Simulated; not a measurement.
Unnamed-code run on MnTlF₃ (Cm, 5 atoms in the cell): self-consistent single point.

Level of theory: LDA (PW92), default PAW files made with PBE (plane waves; the unnamed code).

The change in words: lattice scaled by 0.98; kpoints.mp_grid.grid: 5 5 5 → 10 10 10. Reference geometry:
```
CELL_PARAMETERS angstrom
      2.98031    -2.98012     0.00000
      2.98031     2.98012     0.00000
     -0.00185     0.00000     4.21252
ATOMIC_POSITIONS crystal
  Mn 0.49777 0.49777 0.49996
  Tl 0.99552 0.99552 0.99068
  F  0.99808 0.49752 0.48642
  F  0.49752 0.99808 0.48642
  F  0.50078 0.50078 0.98767
```
Moments meant for the start (each program seeds them in its own way; μB, in the order of the atoms Mn Tl F F F): 4.0 0.0 0.0 0.0 0.0.

Reference input (self-consistent single point, DFT, LDA (PW92), plane waves, default PAW files made with PBE): basis.ecutwfc = 420 eV; kpoints.mp_grid.grid = 5 5 5; hamiltonian.xc = lda; hamiltonian.pseudopotentials = {kind: paw} (the program's default PAW files); magnetization.spin_polarized = true; scf.occupations.method = fermi_dirac; scf.occupations.width = 0.02 eV. This run's input differs from it in these lines:

Unnamed-code input:
```diff
@@ -2,5 +2,5 @@
   lattice:
-    - [2.980314, -2.980120, 0.000000]
-    - [2.980314, 2.980120, 0.000000]
-    - [-0.001846, 0.000000, 4.212522]
+    - [2.920708, -2.920518, 0.000000]
+    - [2.920708, 2.920518, 0.000000]
+    - [-0.001809, 0.000000, 4.128272]
   atoms:
@@ -14,3 +14,3 @@
 kpoints:
-  mp_grid: { grid: [5, 5, 5] }
+  mp_grid: { grid: [10, 10, 10] }
 hamiltonian:
```

The program printed (abridged):

```
SCF iter   1: F=—  HF=-17378.702872 eV  |F-HF|=—  |Δ(HF+E_count)|=         —  Δρ=1.55e-1 (↑1.47e-1 ↓1.55e-1)  dr2=5.63e1  dr2_m=1.63e-1  M=4.002 μB ∫|m|=4.002 μB  β_m=0.30  ethr=3.10e-3  ⟨swp⟩=6.2  Hψ=69703  notcnv=0
Mixer restart at iter 1: flushing history
all-band conjugate gradients solve this SCF's bands
preconditioner: auto → Kerker (q_TF=auto, 2.568 Å⁻¹)
spin=Collinear: Kerker preconditioning applied to the charge; magnetization (m = ρ↑ − ρ↓) channel mixes plain (no charge-response kernel on spin).
   [... lines left out ...]
SCF iter  10: F=—  HF=-17370.512204 eV  |F-HF|=—  |Δ(HF+E_count)|=   6.12e-7  Δρ=1.05e-5 (↑1.05e-5 ↓5.83e-6)  dr2=1.04e-7  dr2_m=1.51e-8  M=5.000 μB ∫|m|=5.001 μB  β_m=0.98  ethr=6.86e-9  ⟨swp⟩=2.1  Hψ=27519  notcnv=0  defer=833
SCF iter  11: F=-17370.512204 eV  HF=-17370.512204 eV  |F-HF|=1.01e-8  |Δ(HF+E_count)|=   2.26e-8  Δρ=2.72e-6 (↑2.58e-6 ↓2.72e-6)  dr2=1.20e-8  dr2_m=2.55e-11  M=5.000 μB ∫|m|=5.001 μB  ethr=2.04e-10  ⟨swp⟩=8.2  Hψ=75901  notcnv=0
SCF 1 converged in 11 iterations: F = -17370.512204 eV  dr2 = 1.20e-8
Magnetization: 5.0000 μB (27.0000 up, 22.0000 down)
Absolute magnetization: 5.0004 μB (∫|ρ↑−ρ↓|, with the PAW one-centre terms)
Spin contamination: 0.0029 ħ² per cell (⟨S²⟩ above its minimum at these occupations)
Per-site moments (μB) at R_I (Å): [(4.027411923555999, 0.8305575020059154), (0.0019183639555468875, 1.192126411169299), (0.09012960737911768, 0.8516726829092516), (0.09012960737911842, 0.8516726829092516), (0.08919391056572407, 0.8305575020059154)]
Free energy (F): -17370.512204 eV
Internal energy: -17370.512204 eV  (E = F + TS)
E sigma→0 (E₀):  -17370.512204 eV
Entropy (-TS):   -0.000000 eV (-0.000 meV/atom)
Fermi energy:    9.835556 eV
--- Forces (eV/Å), atoms counted from 1 ---
  atom   1  Mn    -0.00825178     0.00000000    -0.34850320
   [... lines left out ...]
  atom   5  F     -0.01240018    -0.00000000     0.32540904
--- Stress (GPa, compression-positive) ---
        0.909742       0.000000       0.027701
        0.000000       0.906267       0.000000
        0.027701       0.000000       1.252489
  P = ⅓ Tr σ = 1.0228 GPa (10.228 kbar)
  The stress holds the Pulay correction. Without it, at fixed plane waves, as pw.x and ABINIT print it: P = 0.3002 GPa
```

The run converged in 11 iterations. Against the reference run the free energy falls by 8.6 meV/atom, the pressure goes from -3.87 to 1.02 GPa, the largest force goes from 0.261 to 0.349 eV/Å and the size of the net moment stays at 1.00 μB/atom.

The starting cell comes from a database of computed structures (which also holds hypothetical and non-ambient phases and stackings), without a prior relaxation at this level. Its lattice was rescaled by up to half a per cent. One atom was moved a little off its site on purpose. For this run, on top of that: lattice scaled by 0.98. With one magnetic atom in the cell only a parallel order is possible. The unnamed code's pressure includes its estimate of the finite-basis (Pulay) stress. Without the estimate this run gives 0.30 GPa.

Cost on one core of a shared machine: roughly 3 min.
